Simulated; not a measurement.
**Cu3N, pressure series**

Consider Cu3N (space group Pm-3m, No. 221; a = 3.8269 Å).

Cell and atoms are relaxed at each pressure.

Method: plane-wave PAW DFT at the PBE level (unnamed code 420 eV), without spin-orbit coupling.

Q: Only one of these keeps a band gap. Which?
A) pressure 9 GPa
B) pressure 30 GPa
C) pressure −2 GPa
D) pressure 15 GPa

A: C, pressure −2 GPa. Computed: pressure 9 GPa: zero; pressure 30 GPa: zero; pressure 15 GPa: zero; pressure −2 GPa: 0.28 eV

The mesh was chosen for an insulator and is coarse for the gapless case. Load acts through the strain it causes; cell and atoms are relaxed under it. Stability against distortions was not tested. No other phases were tried under pressure. All final runs are without spin polarisation. The zero or small gap of Cu3N can change with the level of theory.
